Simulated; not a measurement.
Step 2 of the relaxation of Ga vacancy + O on the N site + O on the N site + O on the N site in wurtzite GaN, charge 0: positions (Å) and forces (eV/Å). Computed with PBE, PAW (plane waves to 420 eV). 2×2×2 Γ-centred k-points, no spin polarisation. The relaxation began from host sites, with small random moves.

```
127
Lattice="12.8739 0.0000 0.0000 -6.4370 11.1491 0.0000 0.0000 0.0000 10.4862" Properties=species:S:1:pos:R:3:forces:R:3 pbc="T T T"
Ga     0.0023     1.8568     5.2307    0.0189    0.1146    0.1163
Ga     1.6064     0.9264     2.6207    0.0026    0.0222    0.0063
N     -0.0018     1.8567     1.9771    0.0436    0.0221    0.0270
N      1.6122     0.9267     4.6004   -0.0023   -0.0314   -0.0561
Ga    -0.0035     1.8578    10.4900   -0.1209    0.0479    0.0030
Ga     1.6092     0.9309     7.8666    0.0183    0.0310    0.0472
N      0.0088     1.8658     7.2156    0.1312   -0.0161   -0.1054
N      1.6061     0.9331     9.8474    0.0162   -0.0879   -0.1281
Ga    -1.6103     4.6434     5.2450    0.0408    0.0609    0.0182
Ga    -0.0087     3.7177     2.6211    0.1169   -0.0312   -0.0728
N     -1.6085     4.6459     1.9715   -0.0685    0.0330    0.0256
N      0.0017     3.7224     4.5910   -0.0903   -0.1083    0.0529
Ga    -1.6134     4.6399    10.4880    0.0626   -0.0657   -0.0701
Ga     0.0020     3.7220     7.8679    0.0149    0.0226   -0.0173
N     -1.6016     4.6501     7.2165   -0.1597   -0.0136    0.0702
N      0.0048     3.7153     9.8384   -0.0707    0.0160    0.0396
Ga    -3.2180     7.4341     5.2468   -0.0326   -0.0707   -0.1182
Ga    -1.6134     6.5018     2.6204    0.0680    0.0302   -0.0653
N     -3.2207     7.4332     1.9752   -0.0101   -0.0446   -0.0338
N     -1.6103     6.5065     4.5914   -0.0635   -0.0669    0.0664
Ga    -3.2199     7.4295    10.4846    0.0661    0.0394    0.0428
Ga    -1.6078     6.5054     7.8687    0.0880   -0.0882   -0.0041
N     -3.2134     7.4327     7.2180   -0.1212   -0.0094    0.0464
N     -1.6087     6.4983     9.8418   -0.0413    0.0690   -0.0140
Ga    -4.8297    10.2145     5.2421   -0.0132    0.0731   -0.0291
Ga    -3.2241     9.2846     2.6217    0.0896    0.0759   -0.0787
N     -4.8273    10.2161     1.9743    0.0096    0.0514   -0.0111
N     -3.2259     9.2894     4.5938    0.0914    0.0045    0.0997
Ga    -4.8308    10.2222    10.4856    0.0203    0.0141    0.0381
Ga    -3.2169     9.2849     7.8715    0.0124    0.0348    0.0101
N     -4.8224    10.2187     7.2174   -0.0043    0.0060    0.0529
N     -3.2128     9.3005     9.8442   -0.0641   -0.1225   -0.0676
Ga     3.2146     1.8601     5.2459    0.0115    0.0074    0.0342
Ga     4.8253     0.9256     2.6203    0.0690    0.0888   -0.0848
N      3.2166     1.8555     1.9754   -0.0428    0.0079    0.0565
N      4.8212     0.9260     4.5994   -0.1763   -0.1827   -0.0043
Ga     3.2091     1.8595    10.4929    0.1636    0.0480   -0.0384
Ga     4.7991     0.9125     7.9161    0.5150    0.2338   -0.6543
N      3.2136     1.8581     7.2195    0.0773   -0.0617    0.0935
N      4.8387     0.9448     9.8456   -0.4501   -0.2328    0.0617
Ga     1.6056     4.6436     5.2367    0.0378    0.0308    0.0576
Ga     3.2189     3.7154     2.6240   -0.0346    0.0157   -0.0929
N      1.6070     4.6460     1.9696    0.0055   -0.0737    0.1352
N      3.2125     3.7150     4.5948    0.1089    0.0029    0.0469
Ga     1.6066     4.6440    10.4928    0.0295    0.0310   -0.1090
Ga     3.2139     3.7203     7.8744   -0.0032   -0.0436   -0.1174
N      1.6115     4.6465     7.2116   -0.0072   -0.0174    0.0345
N      3.2176     3.7181     9.8384   -0.0592   -0.0356    0.0810
Ga    -0.0050     7.4244     5.2446    0.1058   -0.0158   -0.0217
Ga     1.6084     6.5015     2.6168    0.0189    0.0349   -0.0391
N      0.0000     7.4311     1.9718   -0.0692   -0.0726    0.0190
N      1.6096     6.4967     4.5886   -0.0397    0.0968    0.0745
Ga     0.0027     7.4340    10.4824    0.0465    0.0195   -0.0065
Ga     1.6111     6.5004     7.8680   -0.1123    0.0201   -0.0212
N     -0.0027     7.4280     7.2128    0.0215    0.0650    0.1228
N      1.6136     6.4999     9.8397   -0.0497   -0.0114   -0.0144
Ga    -1.6183    10.2139     5.2443    0.0161    0.0406   -0.1076
Ga     0.0005     9.2838     2.6120    0.0631    0.0634    0.0192
N     -1.6085    10.2199     1.9779   -0.0882   -0.0671   -0.0123
N     -0.0134     9.2837     4.5984   -0.0822   -0.0071   -0.0686
Ga    -1.5985    10.2190    10.4887    0.0756    0.0751    0.0088
Ga    -0.0226     9.2971     7.8621    0.6252   -0.2370    0.3603
N     -1.5790    10.2064     7.2171   -0.4378    0.5269   -0.0185
N      0.0156     9.2921     9.8479   -0.2476   -0.1338   -0.3540
Ga     6.4076     1.8486     5.2012    0.3353    0.3561    0.2992
Ga     8.0457     0.9312     2.6107   -0.0389    0.0078   -0.6819
N      6.4250     1.8632     1.9783   -0.1321    0.0565    0.4501
N      8.0384     0.9370     4.5647   -0.0959   -0.1588    0.9422
Ga     6.4569     1.8257    10.4919    0.8862   -0.0815   -0.5064
O      6.3295     1.9275     7.1388   -0.7561    0.2661    0.0829
N      8.0280     0.9178     9.8577   -0.0368    0.1423    0.6620
Ga     4.8277     4.6509     5.2364   -0.0943   -0.0498    0.0763
Ga     6.4312     3.7177     2.6202    0.0540   -0.0675   -0.1838
N      4.8264     4.6473     1.9738   -0.0483    0.0261   -0.0099
N      6.4314     3.7362     4.5853    0.0829   -0.3014    0.2243
Ga     4.8253     4.6448    10.4840    0.0356   -0.0413    0.0611
Ga     6.4094     3.7593     7.8766    0.4172   -0.6867   -0.0666
N      4.8226     4.6481     7.2184   -0.1886    0.2018   -0.1137
N      6.4220     3.7082     9.8345    0.0353    0.0648   -0.0538
Ga     3.2187     7.4257     5.2352   -0.0311    0.0059   -0.0011
Ga     4.8290     6.5037     2.6193   -0.0364    0.0338   -0.0630
N      3.2175     7.4327     1.9729    0.0555   -0.0659    0.0343
N      4.8312     6.5037     4.5948   -0.0188    0.0270   -0.0011
Ga     3.2186     7.4360    10.4849   -0.0519   -0.0018    0.0584
Ga     4.8342     6.5080     7.8723   -0.1657   -0.0588   -0.0672
N      3.2136     7.4286     7.2109    0.1684   -0.2001   -0.0128
N      4.8279     6.5042     9.8414    0.0275    0.0033   -0.0308
Ga     1.5856    10.2076     5.1936    0.4066    0.1070    0.2162
Ga     3.2189     9.2895     2.6180   -0.0303    0.0194   -0.0856
N      1.6100    10.2112     1.9837   -0.0459   -0.1272    0.4739
N      3.2318     9.2795     4.5921   -0.2049    0.2117    0.1637
Ga     1.5896    10.2728    10.5016    0.3175    0.4378   -0.6401
Ga     3.2413     9.2521     7.8654   -0.3710    0.6585    0.1923
O      1.5929    10.0852     7.1360    0.2917   -0.6001   -0.0722
N      3.2111     9.2821     9.8475   -0.0594    0.1056   -0.3727
Ga     9.6329     1.8698     5.2086    0.3518   -0.0929    0.1580
Ga    11.2585     0.9312     2.6189   -0.0190    0.0314   -0.0317
N      9.6588     1.8616     1.9857    0.1037    0.0754    0.1182
N     11.2794     0.9256     4.6003   -0.3819    0.0526    0.0833
Ga     9.5953     1.8222    10.4635   -0.4088   -0.2703   -0.2220
Ga    11.3111     0.9263     7.8614   -0.6459    0.0355    0.1916
O      9.7758     1.9407     7.1507    0.5659    0.0702   -0.1419
N     11.2604     0.9388     9.8419    0.0792   -0.0396   -0.3447
Ga     8.0473     4.6485     5.2378   -0.0822    0.0291   -0.0410
Ga     9.6525     3.7147     2.6087    0.0441   -0.0663    0.0136
N      8.0484     4.6490     1.9693   -0.0859   -0.0690   -0.0545
N      9.6533     3.7340     4.5931   -0.0368   -0.1670    0.0186
Ga     8.0427     4.6299    10.4763   -0.0408   -0.0708    0.0275
Ga     9.6526     3.7291     7.8939    0.0150   -0.1282   -0.3603
N      8.0438     4.6274     7.2069   -0.0233    0.0024    0.1668
N      9.6611     3.7047     9.8312   -0.0397    0.0788    0.1259
Ga     6.4417     7.4308     5.2386   -0.0787    0.0339    0.0055
Ga     8.0438     6.4975     2.6172    0.0137    0.0816   -0.0274
N      6.4398     7.4351     1.9685   -0.0328   -0.0551    0.0475
N      8.0415     6.5076     4.5922    0.1305   -0.0373    0.0611
Ga     6.4369     7.4333    10.4829   -0.0404   -0.0092    0.0405
Ga     8.0448     6.5064     7.8725    0.0303   -0.0812   -0.1127
N      6.4339     7.4327     7.2161    0.0927    0.0787    0.0383
N      8.0450     6.4992     9.8416    0.0172    0.0222   -0.0589
Ga     4.8377    10.2158     5.2432   -0.0842    0.0176   -0.3430
Ga     6.4381     9.2902     2.6124   -0.0775    0.0278    0.0394
N      4.8276    10.2236     1.9747    0.0301   -0.0578   -0.0400
N      6.4430     9.2866     4.5923   -0.0319    0.0048    0.0025
Ga     4.8130    10.2269    10.4806   -0.0629    0.0268    0.0436
Ga     6.4365     9.2983     7.8699    0.0851   -0.1376   -0.0022
N      4.8284    10.2234     7.1918   -0.2782    0.0954    0.4083
N      6.4317     9.2945     9.8442    0.0455   -0.0009   -0.1165
```

The cell's energy here lies 0.35 eV above the relaxed end, reached after 6 steps.
